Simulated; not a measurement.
**Effect of uniaxial strain ε_zz = −2.50 % on C**

Consider C in the diamond structure (space group Fd-3m, No. 227; a = 3.572 Å). Axes: x, y, z lie along the cube axes.

Now apply this change: uniaxial strain ε_zz = −2.50 %, all other strain components held at zero; the atoms relax in the strained cell.

Level of theory: plane-wave PAW DFT at the PBE level (unnamed code 420 eV), no spin-orbit coupling. Settings: 16×16×16 k-points, 0.05 eV Fermi–Dirac smearing.

The volume per atom decreases by 0.14 Å³ (5.69 Å³ → 5.55 Å³) and the space group goes from Fd-3m (No. 227) to I4_1/amd (No. 141). The shortest interatomic distance decreases by 0.013 Å to 1.534 Å and the energy rises by 12 meV/atom. The pressure (mean of the normal stresses, compression positive) goes from zero to 115.0 kbar and the band gap shrinks by 0.60 eV, from 4.13 eV to 3.53 eV. The gap character is indirect, Γ → k = (3/8, 3/8, 0) in the run's primitive reciprocal basis and the electron mass goes from 1.7 mₑ along k, 0.29 mₑ across (off the special points) to 1.5 mₑ along k, 0.29 mₑ across (off the special points). The hole mass amounts to 0.54 mₑ along z, 0.27 mₑ across (at Γ) and the valence-band top at Γ (three highest levels, from the VBM) becomes 0.00, -0.38, -0.38 eV (base: 0.00, 0.00, 0.00 eV). The stress (xx, yy, zz, yz, xz, xy; compression positive) amounts to (3.68, 3.68, 27.15, 0.00, 0.00, 0.00) GPa.

Final structure:

```yaml
crystal:
  lattice:
    - [0.00000, 1.78579, 1.74114]
    - [1.78579, 0.00000, 1.74114]
    - [1.78579, 1.78579, 0.00000]
  atoms:
    - { symbol: C, position: [0.00000, 0.00000, 0.00000] }
    - { symbol: C, position: [0.25000, 0.25000, 0.25000] }
```

Effective masses come from finite differences of ±0.01 Å⁻¹. Along k means along the line from Γ to the band edge. No phonon test of stability was made. k-point labels follow each cell's own Brillouin zone.
